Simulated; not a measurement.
Input and output of a relaxation of cell and atoms for MnO₂ (P1, 6 atoms in the cell).

Method: LDA (PW92)+U, PAW files made with PBE (plane waves).

```xyz
6
Lattice="4.4004 0.0000 0.0000 0.0000 4.4004 0.0000 0.0000 0.0000 2.8671" Properties=species:S:1:pos:R:3 pbc="T T T"
Mn     0.0179    -0.0110    -0.0210
Mn     2.2043     2.1658     1.4392
O      1.3631     1.3417    -0.0232
O      3.0574     3.0671     0.0205
O      0.8426     3.5406     1.4363
O      3.5158     0.8968     1.4488
```
Moments meant for the start (each program seeds them in its own way; μB, in the order of the atoms Mn Mn O O O O): 4.0 4.0 0.0 0.0 0.0 0.0.

Reference input (self-consistent single point, DFT, LDA (PW92)+U, plane waves, PAW files made with PBE): basis.ecutwfc = 420 eV; kpoints.mp_grid.grid = 5 5 7; hamiltonian.xc = lda; hamiltonian.pseudopotentials = {kind: paw} (the program's default PAW files); hamiltonian.hubbard.sites = [{species: Mn, l: d, u_eff: 3.9}] eV; hamiltonian.hubbard.projectors = ortho-atomic; magnetization.spin_polarized = true; scf.occupations.method = cold; scf.occupations.width = 0.1 eV. This run reads another set of PAW files, also made with PBE, and its input differs besides in these lines:

Input:
```diff
@@ -13,3 +13,3 @@
 basis:
-  ecutwfc: 420.0
+  ecutwfc: 250.0
 kpoints:
@@ -32,2 +32,4 @@
     width: 0.1
+relax:
+  cell: {}
 output:
```

Output (repeated stretches shortened):

```
   [... SCF lines of the steps left out ...]
relax step   1: F+E_penalty+E_count = -9888.47730978 eV  Δ(F+E_penalty+E_count) = +0.000e0 eV  max|allowed force component| = 1.426e0 eV/Å  Δτ_max = 0.0000 Å  P = -12.050 GPa  Ω = 55.517 Å³  (45 SCF iters, dr2 threshold 1.00e-7 eV, accepted)
relax step   2: F+E_penalty+E_count = -9889.98160409 eV  Δ(F+E_penalty+E_count) = -1.504e0 eV  max|allowed force component| = 8.999e-1 eV/Å  Δτ_max = 0.0345 Å  P = +12.882 GPa  Ω = 53.871 Å³  energy of the carried Pulay correction = +1.443e0 eV  (12 [...]
   [... lines left out ...]
relax step  64: F+E_penalty+E_count = -9888.67305329 eV  Δ(F+E_penalty+E_count) = +3.020e-3 eV  max|allowed force component| = 2.534e-3 eV/Å  Δτ_max = 0.0011 Å  P = -0.015 GPa  Ω = 52.796 Å³  energy of the carried Pulay correction = -3.030e-3 eV  (7 [...]
relax step  65: F+E_penalty+E_count = -9888.67547877 eV  Δ(F+E_penalty+E_count) = -2.425e-3 eV  max|allowed force component| = 3.846e-3 eV/Å  Δτ_max = 0.0000 Å  P = -0.003 GPa  Ω = 52.796 Å³  stress off target by 3.57e-2 GPa  SCF on the basis [...]
basis re-selected at this cell: Δ(F+E_penalty+E_count) = -2.425e-3 eV, ΔP = +0.012 GPa vs the last step
Stability not checked (fill_not_monotonic)
Magnetization: 0.0000 μB (27.0000 up, 27.0000 down)
Absolute magnetization: 6.0674 μB (∫|ρ↑−ρ↓|, with the PAW one-centre terms)
Spin contamination: 3.0064 ħ² per cell (⟨S²⟩ above its minimum at these occupations)
   [... lines left out ...]
Free energy (F): -9888.675478 eV
Fermi energy:    11.147980 eV
Smearing:        width narrowed from 0.1000 eV (input) to 0.0581 eV after iteration 7, whose occupations did not sum to the number of electrons (Fermi level in …
  cell:  # Å, volume = 52.7962 Å³
Crystal: 6 atoms, lattice volume = 52.796 Å³
preconditioner: auto → Kerker (q_TF=auto, 2.739 Å⁻¹)
spin=Collinear: Kerker preconditioning applied to the charge; magnetization (m = ρ↑ − ρ↓) channel mixes plain (no charge-response kernel on spin).
spin-set hold released at iteration 11 (site moments contracting)
Absolute magnetization: 6.0674 μB (∫|ρ↑−ρ↓|, with the PAW one-centre terms)
Free energy (F): -9888.675478 eV
   [... lines left out ...]
    - { symbol: O, position: [0.32858727907419194, 0.2798929130719619, -1.77283535593174e-5] }
    - { symbol: O, position: [0.6714138188141533, 0.7201055885130994, 1.7900898086523255e-5] }
    - { symbol: O, position: [0.17141530047714376, 0.7798926598150447, 0.4999996152250822] }
    - { symbol: O, position: [0.8285855663419384, 0.22010865052824577, 0.5000001365624686] }
```

The run converged. 

Summary of the result:
```
Item                                                                                                                     Value
------------------------------------------------  ----------------------------------------------------------------------------
Free energy E − TS (on the zero of these files)                                                                  -9888.6755 eV
Top of the valence band (on the code's own zero)                                                                      10.91 eV
Gap on the k-point mesh                                                                                                0.40 eV
Pressure                                                                                                              0.00 GPa
Largest force (vector length)                                                                                       0.005 eV/Å
Size of the cell's spin moment                                                                                         0.00 μB
Hubbard energy                                                                                                        5.400 eV
Final cell                                        a = 4.3918 Å, b = 4.2149 Å, c = 2.8521 Å, α = 90.00°, β = 90.00°, γ = 90.00°
Final volume per atom                                                                                                  8.80 Å³
Relaxation steps                                                                                                            66
```

The starting cell comes from a database of computed structures (which also holds hypothetical and non-ambient phases and stackings), without a prior relaxation at this level. Its atoms were displaced at random from the sites of space group no. 136. The typed start was ferromagnetic, but the run ended antiferromagnetic, with moments of about +2.46 and −2.46 μB on the two Mn atoms; other orders were not searched systematically. With U or open f shells several self-consistent states can exist. The program warned that a starting moment was not kept. The program's pressure includes its estimate of the finite-basis (Pulay) stress. Without the estimate this run gives -145.61 GPa. The cutoff lies below the one recommended for these files, so the final cell, its orthorhombic distortion (a ≠ b, where space group no. 136 is tetragonal) and the gap are not shown to be converged.

These are the values that this program gave, and no reference: magnets with a U can end in a higher state.

Cost on one core of a shared machine: roughly 20 min.
